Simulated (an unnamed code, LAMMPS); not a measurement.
Crystalline Si, 1000 atoms, one frame of classical dynamics at 1600 K, cell scaled from the potential's lattice parameter to the PBE one and held. Cell 27.35 × 27.35 × 27.35 Å, Si1000, 1000 atoms. Prepared with modified Tersoff potential of Kumagai et al. (Si.tersoff.mod) in LAMMPS: 30 ps at 1600 K at fixed volume, last frame. 

Basis: localised support functions (accuracy medium) on a full density matrix. k-points: zone centre alone; occupations: Fermi-Dirac, 0.14 eV; spin polarisation not allowed. Scalar-relativistic, no spin-orbit coupling.

Question: Estimate the energy, gap and bonding that PBE, support functions at accuracy medium on the grid of 420 eV in the unnamed code returns for this input.

Answer: 
energy of this one frame (with the electrons' smearing term) over the static perfect crystal, per atom: 0.190 eV/atom
electronic character of the cell: no gap resolved at this smearing
coordination (neighbours within 2.727 Å): 4.0 % 3-fold, 96.0 % 4-fold
Si-Si bonds, mean ± spread: 2.386 ± 0.113 Å
bond angles, mean ± spread: 109.1° ± 7.9°
pressure (static part): 0.45 GPa
